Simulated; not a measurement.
## rock-salt LiF (0 0 1) on germanium (0 0 1) (film strained to the substrate, started from cuts of the bulks and a machine-learned relaxation; metallic at this level, with no gap by band count)

A periodic stack without vacuum, rock-salt LiF (0 0 1) on germanium (0 0 1) (film strained to the substrate, started from cuts of the bulks and a machine-learned relaxation; metallic at this level, with no gap by band count): substrate slab Ge12, film F12Li12, surface cells [[1, 0], [1, 1]] and [[0, -1], [2, 1]], film strained by +0.1 and +0.1 %, outermost planes Ge/Ge and FLi/FLi as cut, which need not be the usual terminations and can put a slab off its formula.

The start was prepared with a machine-learned potential, and the result is one local minimum, with the in-plane cell held and forces under 0.04 eV/Å; the film can end far from its bulk form.

The numbers are results of PBE (plane waves to 420 eV, PAW), not measurements. Scalar-relativistic, without spin–orbit coupling; PBE gaps are too small against experiment, and bulk germanium has none at this level. The cell holds one Ge atom per layer, so the germanium faces cannot form the dimers of the usual (0 0 1) reconstructions; the missing gap belongs to this undimerised model and to PBE, and does not show that a real LiF/Ge interface is metallic. Its k-point mesh 6×6×1, Fermi–Dirac width 0.05 eV.

```
Item                                                                       Value
-------------------------------------------------------  -----------------------
interface area                                                           16.6 Å²
period                                                                   31.79 Å
gaps between the outermost planes at the two interfaces          2.88 and 3.58 Å
spin-polarised check at this geometry                    falls back to no moment
```

```yaml
crystal:
  lattice:
    - [4.07255, -0.00008, 0.05623]
    - [0.00027, 4.07291, -0.01339]
    - [1.12499, -1.46281, 31.81241]
  atoms:
    - { symbol: Ge, position: [0.10292, 0.08129, 0.09629] }
    - { symbol: Ge, position: [0.61643, 0.79797, 0.06536] }
    - { symbol: Ge, position: [0.55036, 0.60727, 0.18999] }
    - { symbol: Ge, position: [0.06844, 0.58594, 0.14391] }
    - { symbol: Ge, position: [0.01589, 0.14354, 0.28082] }
    - { symbol: Ge, position: [0.53343, 0.12450, 0.23528] }
    - { symbol: Ge, position: [0.48045, 0.68025, 0.37159] }
    - { symbol: Ge, position: [0.99803, 0.66105, 0.32605] }
    - { symbol: Ge, position: [0.94455, 0.21358, 0.46275] }
    - { symbol: Ge, position: [0.46193, 0.19745, 0.41681] }
    - { symbol: Ge, position: [0.42782, 0.01004, 0.53988] }
    - { symbol: Ge, position: [0.93770, 0.71836, 0.51030] }
    - { symbol: F, position: [0.37463, 0.36809, 0.69623] }
    - { symbol: F, position: [0.87459, 0.86765, 0.69622] }
    - { symbol: F, position: [0.89836, 0.34408, 0.63282] }
    - { symbol: F, position: [0.39907, 0.84418, 0.63063] }
    - { symbol: F, position: [0.32497, 0.41736, 0.82410] }
    - { symbol: F, position: [0.82497, 0.91733, 0.82410] }
    - { symbol: F, position: [0.85005, 0.39228, 0.76015] }
    - { symbol: F, position: [0.35006, 0.89231, 0.76009] }
    - { symbol: F, position: [0.27392, 0.46750, 0.95215] }
    - { symbol: F, position: [0.77365, 0.96761, 0.95275] }
    - { symbol: F, position: [0.79958, 0.44247, 0.88803] }
    - { symbol: F, position: [0.29957, 0.94249, 0.88793] }
    - { symbol: Li, position: [0.87467, 0.36782, 0.69619] }
    - { symbol: Li, position: [0.37462, 0.86810, 0.69623] }
    - { symbol: Li, position: [0.39820, 0.34701, 0.63341] }
    - { symbol: Li, position: [0.89782, 0.84417, 0.63385] }
    - { symbol: Li, position: [0.82498, 0.41742, 0.82435] }
    - { symbol: Li, position: [0.32497, 0.91748, 0.82428] }
    - { symbol: Li, position: [0.35001, 0.39251, 0.76045] }
    - { symbol: Li, position: [0.84999, 0.89244, 0.76044] }
    - { symbol: Li, position: [0.77470, 0.46680, 0.95105] }
    - { symbol: Li, position: [0.27443, 0.96698, 0.95047] }
    - { symbol: Li, position: [0.29946, 0.44273, 0.88859] }
    - { symbol: Li, position: [0.79940, 0.94266, 0.88856] }
```
